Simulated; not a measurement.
A set of related cells and their work function (top / bottom face where they differ).

Cell A: a slab of Pb (fcc, Fm-3m) cut along (111), 4 atoms, hexagonal cell of 3.51 Å (10.6 Å²), symmetry P-3m1, 8.5 Å thick under 16 Å of vacuum, in-plane vectors held at the crystal's; planes from bottom to top: Pb × 4; all atoms within 0.5 Å of the crystal's sites, so no reconstruction; spin state with PBE: run without spin, k-point mesh 15×15×1.
```
Pb
1.0
    3.50663     0.00000     0.00000
   -1.75332     3.03683     0.00000
    0.00000     0.00000    24.59025
Pb
4
Cartesian
  0.00000   0.00000   8.05741
  0.00000   2.02456  10.83726
  1.75332   1.01228  13.75299
  0.00000   0.00000  16.53285
```

Cell B: a slab of Pb (fcc, Fm-3m) cut along (111), 5 atoms, hexagonal cell of 3.51 Å (10.6 Å²), symmetry P-3m1, 11.2 Å thick under 16 Å of vacuum, in-plane vectors held at the crystal's; planes from bottom to top: Pb × 5; all atoms within 0.5 Å of the crystal's sites, so no reconstruction; spin state with PBE: run without spin, k-point mesh 15×15×1.
```yaml
crystal:
  lattice:
    - [3.50663, 0.00000, 0.00000]
    - [-1.75332, 3.03683, 0.00000]
    - [0.00000, 0.00000, 27.45367]
  atoms:
    - { symbol: Pb, position: [0.00000, 0.00000, 0.29575] }
    - { symbol: Pb, position: [0.33333, 0.66667, 0.39512] }
    - { symbol: Pb, position: [0.66667, 0.33333, 0.50000] }
    - { symbol: Pb, position: [0.00000, 0.00000, 0.60488] }
    - { symbol: Pb, position: [0.33333, 0.66667, 0.70425] }
```

Cell C: a slab of Pb (fcc, Fm-3m) cut along (111), 8 atoms, hexagonal cell of 3.51 Å (10.6 Å²), symmetry P-3m1, 20.0 Å thick under 16 Å of vacuum, in-plane vectors held at the crystal's; planes from bottom to top: Pb × 8; all atoms within 0.5 Å of the crystal's sites, so no reconstruction; spin state with PBE: run without spin, k-point mesh 15×15×1.
```
Pb
1.0
    3.50663     0.00000     0.00000
   -1.75332     3.03683     0.00000
    0.00000     0.00000    36.04392
Pb
8
Cartesian
  0.00000   0.00000   8.03390
  0.00000   2.02456  10.79727
  1.75332   1.01228  13.70583
  0.00000   0.00000  16.58519
  0.00000   2.02456  19.45873
  1.75332   1.01228  22.33809
  0.00000   0.00000  25.24665
  0.00000   2.02456  28.01002
```

Cell D: a slab of Pb (fcc, Fm-3m) cut along (111), 14 atoms, hexagonal cell of 3.51 Å (10.6 Å²), symmetry P-3m1, 37.0 Å thick under 16 Å of vacuum, in-plane vectors held at the crystal's; planes from bottom to top: Pb × 14; all atoms within 0.5 Å of the crystal's sites, so no reconstruction; spin state with PBE: run without spin, k-point mesh 15×15×1.
```yaml
crystal:
  lattice:
    - [3.50663, 0.00000, 0.00000]
    - [-1.75332, 3.03683, 0.00000]
    - [0.00000, 0.00000, 53.22442]
  atoms:
    - { symbol: Pb, position: [0.00000, 0.00000, 0.15202] }
    - { symbol: Pb, position: [0.33333, 0.66667, 0.20363] }
    - { symbol: Pb, position: [0.66667, 0.33333, 0.25805] }
    - { symbol: Pb, position: [0.00000, 0.00000, 0.31187] }
    - { symbol: Pb, position: [0.33333, 0.66667, 0.36555] }
    - { symbol: Pb, position: [0.66667, 0.33333, 0.41942] }
    - { symbol: Pb, position: [0.00000, 0.00000, 0.47305] }
    - { symbol: Pb, position: [0.33333, 0.66667, 0.52695] }
    - { symbol: Pb, position: [0.66667, 0.33333, 0.58058] }
    - { symbol: Pb, position: [0.00000, 0.00000, 0.63445] }
    - { symbol: Pb, position: [0.33333, 0.66667, 0.68813] }
    - { symbol: Pb, position: [0.66667, 0.33333, 0.74195] }
    - { symbol: Pb, position: [0.00000, 0.00000, 0.79637] }
    - { symbol: Pb, position: [0.33333, 0.66667, 0.84798] }
```

All numbers come from an electronic-structure code, plane waves with PAW, the program's default PAW set, cutoff 420 eV. The structures are at rest with PBE+D3(BJ), within the held lattices; other levels are single points on them. Neutral cells; Fermi-Dirac smearing of at most 0.10 eV in the solids, energies taken to zero width. The lattices are those relaxed with PBE+D3(BJ), so at other levels the solids can be strained. No structure search was made; lower ones may exist. Spin-orbit coupling is left out. Values are for these cell sizes. A dispersion term ran beside these levels; it doesn't touch the electrons. Vacuum level less Fermi level; the slabs are metallic.

Problem. Give the work function (top / bottom face where they differ) (eV) at the level PBE, cell by cell.

Solution. 
```tsv
system	PBE
A	3.79
B	3.63
C	3.80
D	3.73
```

With PBE the top face's value is lowest for B and highest for C.
